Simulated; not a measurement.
## A computed series for GaN: thickness series

Take GaN in the zinc blende structure (space group F-43m, No. 216; a = 4.549 Å) as the base. Axes: x, y, z lie along the cube axes.

Free-standing slabs (2 atom(s) a layer) normal to [110] with 15 Å of vacuum; in-plane cell held at bulk.

The values are results of plane-wave PAW DFT at the PBE level (unnamed code 420 eV), without spin-orbit coupling, earlier PAW set, not measurements.

Notes on the quantities. excess energy per area of both faces: slab less bulk energy over the cell's area: twice a surface energy; layer's space group: with vacuum.

| change | excess energy per area of both faces | smallest direct gap | layer's space group |
|---|---|---|---|
| base | – | 1.54 eV | – |
| 1 layer | – | 1.95 eV | Pmm2 (No. 25) |
| 2 layers | 2.59 J/m² | [?] | Pmn2_1 (No. 31) |
| 3 layers | 3.54 J/m² | 1.69 eV | Pmm2 (No. 25) |
| 4 layers | 3.35 J/m² | 1.71 eV | Pmn2_1 (No. 31) |
| 5 layers | [?] | 1.52 eV | Pmm2 (No. 25) |
| 6 layers | 3.40 J/m² | 1.53 eV | Pmn2_1 (No. 31) |
| 7 layers | 3.40 J/m² | 1.44 eV | Pmm2 (No. 25) |

What belongs in the blanks?


- 2 layers, smallest direct gap: 2.47 eV
- 5 layers, excess energy per area of both faces: 3.41 J/m²

Slab and bulk use different k-meshes, which limits the precision of the excess energy. No phonon test of stability was made. This is not the structure that GaN has at room temperature and ambient pressure.
